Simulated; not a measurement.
**Rh under a change: Rh vacancy, symmetric start**

Consider an 8-atom supercell of Rh in the fcc (Cu type) structure (space group Fm-3m, No. 225; a = 3.8301 Å) at its relaxed geometry.

Now apply this change: a neutral Rh vacancy, symmetric start, atoms relaxed at fixed cell.

Calculations: unnamed code, PBE, PAW, cutoff 420 eV, scalar-relativistic without spin-orbit coupling. Γ-centred 8×8×8 mesh, Fermi–Dirac width 0.05 eV.

The largest displacement of a host atom from its site in the perfect cell comes out as 0.00 Å and the mean distance from the defect site to its nearest host atoms is still 2.71 Å. Symmetry forces this: in so small a cell every remaining atom lies midway between two periodic images of the vacancy, on an inversion centre, so no force acts on it. It doesn't show that the neighbours of an isolated vacancy stay in place.

Final structure:

```xyz
7
Lattice="0.0000 3.8301 3.8301 3.8301 0.0000 3.8301 3.8301 3.8301 0.0000" Properties=species:S:1:pos:R:3 pbc="T T T"
Rh     1.9150     1.9150     0.0000
Rh     1.9150     0.0000     1.9150
Rh     3.8301     1.9150     1.9150
Rh     0.0000     1.9150     1.9150
Rh     1.9150     3.8301     1.9150
Rh     1.9150     1.9150     3.8301
Rh     3.8301     3.8301     3.8301
```

Cost of the whole job for the changed cell (relaxation, final SCF and bands): very roughly 26 core-seconds.

The cell is small, so the values are those of an ordered compound at a high defect concentration; dilute-limit values will differ. The defect started on the symmetric site and kept its symmetry, so it may sit on a saddle. All final runs are without spin polarisation. Rh lies near a magnetic instability that expansion can trigger; it was not tested. The defect cell is not spin-polarised.
